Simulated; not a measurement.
For HfO₂ (Pnma, No. 62, 12 atoms in the cell; start mp-741; a measured phase of this formula has another space group), PBEsol (plane waves, PAW) gives:

```
Quantity               Result
---------------  ------------
cohesive energy  8.09 eV/atom
band gap              3.29 eV
```

Problem. What does r²SCAN (PAW) give for the same quantities?

Solution. 
- cohesive energy: 7.70 eV/atom (drops by 0.39 eV/atom)
- band gap: 3.98 eV (increases by 0.69 eV)

Changes are worked out from the printed values.

Unless a cell is named, each level is at its own relaxed cell (PBEsol 9.79, r²SCAN 9.90 Å³/atom).

Levels without +SOC leave out spin–orbit coupling, which shifts energies and cells of such heavy elements.

Levels without +SOC have no spin–orbit coupling; where heavier elements are present it shifts gaps, mostly down, and can invert bands. Density-functional gaps are differences of (generalised) Kohn–Sham levels.

Caveats: the relaxation could not lower the start's symmetry, so the cell can be a saddle point above a distorted one (PBEsol, r²SCAN). The program's density-functional and Hartree–Fock values are scalar-relativistic unless marked +SOC, with PAW data made under PBE.

A start named mp-… is a Materials Project structure, which need not be a measured phase.
